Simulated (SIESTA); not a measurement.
A user runs SIESTA on Hg₃Pb (P6_3/mmc, 8 atoms in the cell) and asks whether the run is sound. The aim is a self-consistent single point with DFT, GGA PBEsol, numerical atomic orbitals DZP, PseudoDojo PBEsol standard norm-conserving potentials (rewritten from UPF to PSML).

Cell that was meant: a = 6.8697 Å, b = 6.8697 Å, c = 5.1478 Å, α = 90.00°, β = 90.00°, γ = 120.00°.

Part of the input:

```

XC.functional                GGA
XC.authors                   PBEsol
PAO.BasisSize                SZ
PAO.EnergyShift              0.01 Ry
MeshCutoff                   400 Ry
%block kgrid.MonkhorstPack
```

The program printed (abridged):

```
reinit: Reading from file input.fdf

reinit: System Name: Hg3Pb
reinit: System Label: hg3pb

   [... lines left out ...]
       -3.434840    5.949317    0.000000
        0.000000    0.000000    5.147790

outcell: Cell vector modules (Ang)   :    6.869680    6.869680    5.147790
outcell: Cell angles (23,13,12) (deg):     90.0000     90.0000    120.0000
outcell: Cell volume (Ang**3)        :    210.3897
new_DM -- step:     1
Initializing Density Matrix...

Attempting to read DM from file... Failed...
DM filled with atomic data:

InitMesh: MESH = 72 x 72 x 64 = 331776
InitMesh: Mesh cutoff (required, used) =   400.000   404.793 Ry

stepf: Fermi-Dirac step function
        iscf     Eharris(eV)        E_KS(eV)     FreeEng(eV)     dDmax    Ef(eV) dHmax(eV)
   scf:    1   -30875.286896   -30854.185774   -30854.286410  1.393127 15.606103 14.244836
   scf:    2   -30858.420780   -30856.318423   -30856.433958  0.044407 14.340048 11.024091
   scf:    3   -30864.497490   -30861.504614   -30861.622583  0.350521 10.250274  1.989691
   scf:    4   -30861.920056   -30861.766658   -30861.896137  0.074175 10.716376  0.284721
   scf:    5   -30861.581749   -30861.692327   -30861.816345  0.043918 10.372740  1.026023
   scf:    6   -30861.818179   -30861.769312   -30861.898527  0.036976 10.617447  0.021310
   scf:    7   -30861.769563   -30861.769445   -30861.898560  0.000844 10.611408  0.003785
   scf:    8   -30861.769457   -30861.769451   -30861.898559  0.000057 10.611083  0.005274
   scf:    9   -30861.769416   -30861.769434   -30861.898561  0.000163 10.612251  0.000367
   scf:   10   -30861.769434   -30861.769434   -30861.898561  0.000007 10.612263  0.000297
SCF Convergence by DM+H criterion
max |DM_out - DM_in|         :     0.0000072456
max |H_out - H_in|      (eV) :     0.0002969990
SCF cycle converged after 10 iterations

Using DM_out to compute the final energy and forces

siesta: E_KS(eV) =           -30861.7694

siesta: E_KS - E_eggbox =    -30861.7694

siesta: Atomic forces (eV/Ang):
     1    4.037228    2.330892    0.000000
     2   -4.037228   -2.330892   -0.000000
     3   -0.000002    4.661786   -0.000000
     4    0.000002   -4.661786    0.000000
     5   -4.037244    2.330904    0.000000
     6    4.037244   -2.330904   -0.000000
     7    0.000009   -0.000003    0.000000
     8   -0.000009    0.000003   -0.000000
   Tot   -0.000000   -0.000000    0.000000
   Max    4.661786
   [... lines left out ...]
siesta: FreeEng =    -30861.898561
siesta: Cell volume =        210.389683 Ang**3
siesta:        -144.50355598          0.37395406  kBar
   [... lines left out ...]

mulliken: Qtot =      148.000

Mulliken Atomic Populations:
Atom #   charge [q] valence [e]  Species
     1     1.060489   18.939511  Hg
     2     1.060489   18.939511  Hg
     3     1.060489   18.939511  Hg
     4     1.060489   18.939511  Hg
     5     1.060491   18.939509  Hg
     6     1.060491   18.939509  Hg
     7    -3.181469   17.181469  Pb
     8    -3.181469   17.181469  Pb
 Total     0.000000
```

### Question
Is anything amiss in this input, and did it matter?

### Answer
The run is not sound. The fault is a minimal basis. One orbital a valence shell has little freedom to describe bonding. To fix it, use a double-zeta basis with polarisation or better. The run converged in 10 iterations without an error; against the same input with DZP the pressure goes from -10.30 to -14.45 GPa and the largest force goes from 0.246 to 4.662 eV/Å.

A better input, though not yet one with a converged basis, differs in these lines (not the only fix; some lines may just follow from the change or write a value another way):
```diff
-PAO.BasisSize                SZ
+PAO.BasisSize                DZP
```

With that input, the run converged in 15 iterations: free energy E − TS -30973.7448 eV; Fermi level (on the code's own zero) -0.87 eV; pressure -10.30 GPa; largest force (vector length) 0.246 eV/Å (DFT, GGA PBEsol, numerical atomic orbitals DZP, PseudoDojo PBEsol standard norm-conserving potentials (rewritten from UPF to PSML)).

On the DZP input: the starting cell comes from a database of computed structures (which also holds hypothetical and non-ambient phases and stackings), without a prior relaxation at this level. Values carry the incompleteness of an atom-centred basis. A pressure of about -10 GPa is more tension than so soft a metal should show near its equilibrium volume, so much of it probably comes from the basis. Neither pressure should be taken as physical before the basis is improved beyond the standard DZP and checked, the Hg orbitals above all.
